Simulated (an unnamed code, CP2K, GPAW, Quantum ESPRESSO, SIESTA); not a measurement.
Code comparison for a (001) slab of La (cut from a parent of space group no. 194; 4 atoms in the cell)

Self-consistent single point.

```xyz
4
Lattice="3.8354 0.0000 0.0000 -1.9177 3.3216 0.0000 0.0000 0.0000 23.0310" Properties=species:S:1:pos:R:3 pbc="T T T"
La     0.0000     0.0000    16.0310
La     0.0000     0.0000    10.0103
La     0.0000     2.2144     7.0000
La     1.9177     1.1072    13.0206
```

All programs got the same cell, k-point mesh and kind of occupations (in the unnamed code's words: kpoints.mp_grid.grid = 10 10 1; scf.occupations.method = gaussian; scf.occupations.width = 0.02 Ry); potentials, basis and cutoffs are each program's usual ones.

```csv
code,model,largest force (eV/Å),k-points,cutoff
CP2K,"PBE, GPW, DZVP-MOLOPT-SR-GTH basis, GTH-PBE potentials (GTH_POTENTIALS)",0.341,52,grid 500 Ry
SIESTA,"GGA PBE, numerical atomic orbitals DZP, PseudoDojo PBE standard norm-conserving potentials (rewritten from UPF to PSML)",0.358,56,grid 300 Ry
GPAW,"PBE, GPAW PAW datasets PBE (gpaw-data 1.0.1)",0.309,14,850 eV
Quantum ESPRESSO,"PBE, GBRV 1.5 ultrasoft (PBE) pseudopotentials",0.316,14,40 Ry
unnamed code,"PBE, PAW files",0.306,14,default
```

Size of the force on each atom (eV/Å): Sizes of forces hide their directions.

| code | La1 | La2 | La3 | La4 |
|---|---|---|---|---|
| CP2K | 0.070 | 0.341 | 0.152 | 0.258 |
| SIESTA | 0.017 | 0.358 | 0.097 | 0.278 |
| GPAW | 0.172 | 0.309 | 0.242 | 0.240 |
| Quantum ESPRESSO | 0.171 | 0.316 | 0.242 | 0.246 |
| unnamed code | 0.181 | 0.306 | 0.250 | 0.237 |

The spread over the programs that give each value: largest force within 0.052 eV/Å.

The starting cell comes from a database of computed structures (which also holds hypothetical and non-ambient phases and stackings), without a prior relaxation at this level. The slab is cut from that crystal, and its faces are unrelaxed. Its lattice was rescaled in the plane by a random factor within 2.5 % of one. On the unnamed code's run: The two faces of this cut differ, and no dipole correction was used.

### Question
Why do the programs differ, and what cannot be compared?

### Answer
Differences of this kind can come from the potentials, where these differ, and from what each basis and cutoff leave unconverged. The zero of total energies and Fermi levels follows the potentials and each program's conventions, so they are not compared here. CP2K and SIESTA use small atom-centred bases, whose incompleteness enters pressures, forces and empty levels differently from a plane-wave cutoff. The smearing widths agree to well under one per cent. The programs reduce the same mesh by symmetry to different extents, which changes the work and not the result. In the force vectors, CP2K (by 0.103) and SIESTA (by 0.156) lie more than 0.08 eV/Å from the median of the plane-wave programs.

Left out of this page: ABINIT, Elk and FLEUR (stopped by limits of time or memory).

The unnamed code is a quantum-chemistry and plane-wave program.

Keys are those of the unnamed code.
